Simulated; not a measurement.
Take GaN in the wurtzite structure (space group P6_3mc, No. 186; a = 3.218 Å, c = 5.243 Å) as the base. Axes: x lies along a and z along c of the hexagonal cell.

Level of theory: DFT with PBE, PAW potentials and a 420 eV plane-wave cutoff, no SOC.

Strains are applied to the cell and any free atomic positions relax.

One change was made to it. Results:

```csv
quantity,base,after
energy relative to the base (free energy F),0 meV/atom,+2.3 meV/atom
band gap,1.71 eV,1.65 eV
"valence-band top at Γ (three highest levels, from the VBM)","0.00, 0.00, -0.04 eV","0.00, -0.06, -0.15 eV"
electron mass,"0.14 mₑ along c, 0.16 mₑ across (at Γ)","0.14 mₑ along z, 0.16 mₑ across (at Γ)"
```

Task: What was done to the base?
A) tensor shear ε_xz = +2.00 %
B) tensor shear ε_xz = +0.67 %
C) tensor shear ε_xz = +1.33 %

Result: C, tensor shear ε_xz = +1.33 %. For comparison, the energy relative to the base in the other runs: tensor shear ε_xz = +0.67 % gives +0.6 meV/atom; tensor shear ε_xz = +2.00 % gives +5.3 meV/atom.

Masses are band curvatures over ±0.01 Å⁻¹ around the edge. Stability against distortions was not tested.
